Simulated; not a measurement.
## A computed series for SnSe2: response to strain

The parent structure is SnSe2 in the CdI2 type structure (space group P-3m1, No. 164; a = 3.840 Å, c = 6.006 Å; layered, stacked along the Cartesian z axis). Axes: x lies along a and z along c of the hexagonal cell.

Strains are applied to the cell and any free atomic positions relax; under biaxial strain the out-of-plane vector relaxes too; under stress the whole cell relaxes.

All numbers come from plane-wave PAW DFT at the PBE-D3(BJ) level (unnamed code 420 eV), scalar-relativistic without spin-orbit coupling.

Notes on the quantities. pressure: mean of the normal stresses, compression positive.

| variant | smallest direct gap | pressure | space group |
|---|---|---|---|
| base | 0.82 eV | 0.00 GPa | P-3m1 (No. 164) |
| biaxial strain +0.13 %, plane normal [001], relaxed out of plane | 0.79 eV | -0.10 GPa | P-3m1 (No. 164) |
| biaxial strain +1.02 %, plane normal [001], relaxed out of plane | 0.57 eV | -0.71 GPa | P-3m1 (No. 164) |
| biaxial strain +1.53 %, plane normal [001], relaxed out of plane | 0.44 eV | -1.03 GPa | P-3m1 (No. 164) |
| biaxial strain +3.73 %, plane normal [001], relaxed out of plane | – | -2.1 GPa | P-3m1 (No. 164) |
| isotropic strain +5.02 % | 0.30 eV | -4.10 GPa | P-3m1 (No. 164) |
| uniaxial strain ε_xx = +2.95 % | 0.57 eV | -1.36 GPa | C2/m (No. 12) |
| tensor shear ε_xy = +1.12 % | 0.82 eV | 0.01 GPa | P-1 (No. 2) |
| uniaxial stress, 2 GPa compression along x | 1.02 eV | – | C2/m (No. 12) |
| uniaxial stress, 0.5 GPa compression along z | 0.66 eV | – | P-3m1 (No. 164) |

The mesh was chosen for an insulator and is coarse for the gapless case. Stability under load was not tested beyond the relaxation. The final runs are not spin-polarised.
